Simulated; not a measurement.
(AlAs)7/(GaAs)7 zinc blende (110) superlattice on AlAs, space group Pmm2.

```
CELL_PARAMETERS angstrom
      4.05122     0.00000     0.00000
      0.00000     5.72716     0.00000
      0.00000     0.00000    28.42524
ATOMIC_POSITIONS crystal
  Al 0.00000 0.99996 0.99989
  As 0.50000 0.24902 0.99994
  Al 0.50000 0.49968 0.07110
  As 0.00000 0.74960 0.07113
  Al 0.00000 0.99959 0.14239
  As 0.50000 0.24956 0.14237
  Al 0.50000 0.49956 0.21365
  As 0.00000 0.74959 0.21365
  Al 0.00000 0.99959 0.28492
  As 0.50000 0.24956 0.28493
  Al 0.50000 0.49968 0.35621
  As 0.00000 0.74960 0.35618
  Al 0.00000 0.99996 0.42742
  As 0.50000 0.24902 0.42737
  Ga 0.50000 0.49998 0.49893
  As 0.00000 0.75114 0.49880
  Ga 0.00000 0.99999 0.57049
  As 0.50000 0.25044 0.57049
  Ga 0.50000 0.50026 0.64205
  As 0.00000 0.75070 0.64209
  Ga 0.00000 0.00030 0.71365
  As 0.50000 0.25072 0.71365
  Ga 0.50000 0.50026 0.78525
  As 0.00000 0.75070 0.78522
  Ga 0.00000 0.99999 0.85681
  As 0.50000 0.25044 0.85682
  Ga 0.50000 0.49998 0.92837
  As 0.00000 0.75114 0.92850
```

Method: PBE (plane waves to 420 eV, PAW). No spin–orbit coupling; PBE gaps are too small against experiment. Its k-point mesh 8×6×1, Fermi–Dirac width 0.01 eV.

Question: List the levels next to the gap at Γ of this cell's own (folded) zone, from the top of the valence band (the table ends after a fixed count of bands, which can cut a degenerate set).

Answer: 
```tsv
band	E − E_v (eV)
v4	-0.174
v3	-0.157
v2	-0.112
v1	0.000
c1	0.691
c2	1.247
c3	1.629
c4	1.736
```
